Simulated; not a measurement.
Start from MoSe$_{2}$ in the 2H-MoS2 type structure (space group P6_3/mmc, No. 194; a = 3.305 Å, c = 13.091 Å; layered, stacked along the Cartesian z axis).

Level of theory: r2SCAN+rVV10 (PAW; 500 eV plane waves; scalar-relativistic without spin-orbit coupling), earlier PAW set.

Before the change:

```
Quantity     Value
--------  --------
Pressure  0.0 kbar
```

Perturbation: an isotropic linear strain of +1.33 %; the atoms relax in the strained cell.

Q: Estimate the effect on the largest internal atomic displacement.

A: The largest internal atomic displacement amounts to 0.035 Å.

Q: Predict the new pressure.

A: The pressure (mean of the normal stresses, compression positive) goes from zero to -22.5 kbar.

Q: Estimate the effect on the energy relative to the base.

A: The energy goes up by 6.1 meV/atom.

No phonon test of stability was made.
